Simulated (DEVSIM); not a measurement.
Structure: Al/ZrO2/SiO2/p-Si capacitor, at 300 K.

| layer (left to right) | material | thickness (nm) | Na (cm⁻³) |
|---|---|---|---|
| 1 | ZrO2 | 5.20 | - |
| 2 | SiO2 | 1.10 | - |
| 3 | Si | 12000 | 2.4e15 |

Metal gate on the left, work function 4.1 eV. Fixed charge at the semiconductor interface -3.88e12 cm⁻² (in units of +e); no interface traps.

This is a model device: material constants are rounded textbook-type values typed into the input, and sizes, dopings and lifetimes were drawn at random. Values at 300 K.

```
parameter      ZrO2  SiO2       Si
-------------  ----  ----  -------
gap (eV)        5.7     9    1.124
affinity (eV)   2.6   0.9     4.05
permittivity     25   3.9     11.7
Nc (cm⁻³)         -     -  2.86e19
Nv (cm⁻³)         -     -   3.1e19
```

DEVSIM, 1D Poisson equation in equilibrium, Boltzmann statistics, complete ionisation; no quantum confinement or tunnelling. Metal contacts follow the ideal Schottky-Mott rule: no Fermi-level pinning, no interface dipoles.

Q: Tabulate band edges, carrier densities and field at -0.4 V on the gate.

A: Energies count from the Fermi level of the right contact; mesh points crowd at the junctions.

```
x (μm)    Ec (eV)  Ev (eV)  n (cm⁻³)  p (cm⁻³)  field (V/cm)
--------  -------  -------  --------  --------  ------------
0.000       1.900   -3.800     < 1e2     < 1e2        280000
0.001452    1.941   -3.759     < 1e2     < 1e2        280000
0.003471    1.998   -3.701     < 1e2     < 1e2        280000
0.005034    2.043   -3.657     < 1e2     < 1e2        280000
0.006000    3.893   -5.107     < 1e2     < 1e2       1800000
0.007349    0.797   -0.327   1200000    9.8e13          6600
0.01085     0.799   -0.325   1100000    1.1e14          6400
0.02447     0.807   -0.317    780000    1.5e14          5900
0.05509     0.824   -0.300    410000    2.8e14          4900
0.1299      0.852   -0.272    140000    8.4e14          2800
0.3273      0.876   -0.248     54000    2.1e15           350
1.134       0.879   -0.245     48000    2.4e15           ≈ 0
2.825       0.879   -0.245     48000    2.4e15           ≈ 0
6.942       0.879   -0.245     48000    2.4e15           ≈ 0
10.56       0.879   -0.245     48000    2.4e15           ≈ 0
11.43       0.879   -0.245     48000    2.4e15           ≈ 0
11.78       0.879   -0.245     48000    2.4e15           ≈ 0
11.92       0.879   -0.245     48000    2.4e15           ≈ 0
11.98       0.879   -0.245     48000    2.4e15           ≈ 0
12.00       0.879   -0.245     48000    2.4e15           ≈ 0
12.00       0.879   -0.245     48000    2.4e15           ≈ 0
12.01       0.879   -0.245     48000    2.4e15           ≈ 0
```
